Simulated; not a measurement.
# Short convergence ladders for Zr (P6_3/mmc, 2 atoms in the cell)

```xyz
2
Lattice="1.6231 -2.8112 0.0000 1.6231 2.8112 0.0000 0.0000 0.0000 5.1757" Properties=species:S:1:pos:R:3 pbc="T T T"
Zr     1.6231     0.9371     1.2939
Zr     1.6231    -0.9371     3.8818
```

Base method: PBE, PAW files (plane waves).

Base settings: basis.ecutwfc = 420 eV; kpoints.mp_grid.grid = 12 12 7; hamiltonian.xc = pbe; hamiltonian.pseudopotentials = {kind: paw} (the program's default PAW files); scf.occupations.method = gaussian; scf.occupations.width = 0.1 eV.

The count of work is k-points × plane waves × bands × iterations; it is no time. Core times come from one kind of shared machine, to one figure; runs under 30 s give none.

**Zone-centre phonons against the cutoff**

In this ladder: phonons.method = dfpt.

The mesh stays at the base's, so the ladder's end is converged at best in this setting alone.

Frequencies are those of the unrelaxed cell, without the LO-TO term of polar crystals.

Only quantities that move along the ladder and can be compared are tabulated.

| basis.ecutwfc | highest zone-centre frequency (cm⁻¹) | core time / last (rough) |
|---|---|---|
| 210 eV | 148.4 | – |
| 250 eV | 135.8 | – |
| 295 eV | 137.8 | – |
| 355 eV | 138.2 | 0.5 |
| 420 eV | 138.2 | 0.6 |
| 505 eV | 138.2 | 0.7 |
| 630 eV | 138.2 | 1 |

Coarsest basis.ecutwfc that holds the highest zone-centre frequency within 5 cm⁻¹ of the last step, with all finer ones: 250 eV; the step before is off by 10 cm⁻¹.

**The size of a vacancy's supercell**

On Zr (P6_3/mmc, 4 atoms in the cell), and larger cells.

Steps: 2 x 1 x 1 supercell, one Zr atom taken out, nothing relaxed; 2 x 2 x 1 supercell, one Zr atom taken out, nothing relaxed; and so on, with the mesh thinned in proportion.

Only quantities that move along the ladder and can be compared are tabulated.

| atoms | unrelaxed vacancy energy (eV) | count of work / last |
|---|---|---|
| 4 | 2.428 | 0.10 |
| 8 | 2.573 | 0.11 |
| 16 | 2.309 | 0.35 |
| 36 | 2.178 | 1.0 |

Smallest size that holds the unrelaxed vacancy energy within 0.1 eV: not settled: the last two steps still differ by 0.13 eV, over half the tolerance, so the ladder does not show it.

On the base run: the starting cell has typed, rounded lattice constants, without a prior relaxation at this level. Its lattice was rescaled by up to half a per cent.

Left out of this page: 1 run of the series stopped by limits of time or memory.

Keys are those of the program.
